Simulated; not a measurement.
**Effect of V → Ta on VN**

Consider VN in the rock salt structure (space group Fm-3m, No. 225; a = 4.1029 Å; weakly magnetic (sensitive to the mesh)).

It is then changed as follows: Ta takes the place of V on all its sites; the structure is relaxed again.

Level of theory: DFT with r2SCAN, PAW potentials and a 500 eV plane-wave cutoff, no spin-orbit coupling. Settings: 18×18×18 k-points, 0.05 eV Fermi–Dirac smearing, for the changed cell.

| quantity | base | changed | shift |
|---|---|---|---|
| volume per atom | 8.63 Å³ | 10.62 Å³ | +1.99 Å³ |
| density | 6.25 g/cm³ | 15.24 g/cm³ | +8.99 g/cm³ |
| band gap | zero | zero | – |

Final structure:

```
CELL_PARAMETERS angstrom
      0.00000     2.19815     2.19815
      2.19815     0.00000     2.19815
      2.19815     2.19815     0.00000
ATOMIC_POSITIONS crystal
  N  0.00000 0.00000 0.00000
  Ta 0.50000 0.50000 0.50000
```

Other magnetic orders, which the real material may have, were not ruled out. Whether these cells are dynamically stable was not tested. Starting moments died away, wholly or in part, for the base; another magnetic solution may exist. Spin-polarised in the final run: base; the other runs are not. This is not the structure that TaN has at room temperature and ambient pressure.
